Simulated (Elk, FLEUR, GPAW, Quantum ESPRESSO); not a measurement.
# Code comparison for Gd (P6_3/mmc, 2 atoms in the cell)

Self-consistent single point.

```
CELL_PARAMETERS angstrom
      3.62882     0.00000     0.00000
     -1.81441     3.14265     0.00000
      0.00000     0.00000     5.88047
ATOMIC_POSITIONS crystal
  Gd 0.33333 0.66667 0.25000
  Gd 0.66667 0.33333 0.75000
```
Moments meant for the start (each program seeds them in its own way; μB, in the order of the atoms Gd Gd): 7.0 7.0.

All programs got the same cell, k-point mesh and kind of occupations, and the same starting moments (in Elk's words: spinpol = true; swidth = 0.00367493 Ha); potentials, basis and cutoffs are each program's usual ones.

```json
[
 {"code": "Elk", "model": "PBE, all-electron FP-LAPW, Elk's shipped species files, APW+lo basis with extra local orbitals", "size of the net moment (μB/atom)": "7.64", "cutoff": "rgkmax 7.5"},
 {"code": "GPAW", "model": "PBE, GPAW PAW datasets PBE (gpaw-data 1.0.1)", "size of the net moment (μB/atom)": "7.70", "cutoff": "850 eV"},
 {"code": "Quantum ESPRESSO", "model": "PBE, SSSP 1.1.2 efficiency (PBE) pseudopotentials", "size of the net moment (μB/atom)": "4.00", "cutoff": "50 Ry"},
 {"code": "FLEUR", "model": "PBE, all-electron FLAPW (FLEUR), scalar-relativistic valence", "size of the net moment (μB/atom)": "7.67", "cutoff": "Kmax 3.8 1/bohr"}
]
```

Quantum ESPRESSO's 4.00 μB/atom is an artefact of too few bands, not another magnetic state of Gd. Its run had 22 bands per spin for 36 valence electrons in the cell. With every majority-spin band full, the moment can't rise above 8 μB per cell. The run needs more bands (`nbnd`) to reach the ferromagnetic state that the other programs find.

The spread over the programs that give each value: size of the net moment within 3.70 μB/atom, nearly all of it from Quantum ESPRESSO's missing bands. The other three lie between 7.64 and 7.70 μB/atom.

The starting cell comes from a database of computed structures (which also holds hypothetical and non-ambient phases and stackings), without a prior relaxation at this level. Its lattice was rescaled by a random factor within 2.5 % of one. On Elk's run: Spin-orbit coupling is off. The magnetic order is the one reached from the typed start; others were not searched systematically. With U or open f shells several self-consistent states can exist. The f electrons are in the valence without U or exact exchange, which can misplace them near the Fermi level. Spin-orbit terms, which matter for f shells, are left out. Values depend on the basis (sphere radii, cutoffs, local orbitals), which need not be converged.

Why do the programs differ, and what cannot be compared?

Quantum ESPRESSO's low moment comes from its band count. The small differences among the other three can come from the potentials, where these differ, and from what each basis and cutoff leave unconverged. The zero of total energies and Fermi levels follows the potentials and each program's conventions, so they are not compared here. Elk and FLEUR treat all electrons, but the usual bases taken here (sphere radii, linearisation, local orbitals, empty states) were not tested for convergence, so the values are no reference for the others. Site moments depend on each program's spheres or projections; the total moment of the cell does not.

Left out of this page: unnamed code (with a known weakness of the program).
